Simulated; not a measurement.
Antifluorite Li2S was calculated with G0W0@PBEsol+SOC (plane waves, hard PAW, contour deformation, complete-basis limit, spin–orbit shift from PBEsol).

Numerical settings: largest k mesh 10×10×10 (not extrapolated in the mesh).

The cell has the measured lattice: a = 5.7098 Å, b = 5.7098 Å, c = 5.7098 Å, α = 90.00°, β = 90.00°, γ = 90.00°.

Predict the band gap.


* **band gap**: 5.10 eV

Note: spin–orbit coupling enters as the shift of the gap found with a semilocal functional; cell and atoms aren't relaxed at this level.

Computed values are for the static lattice.
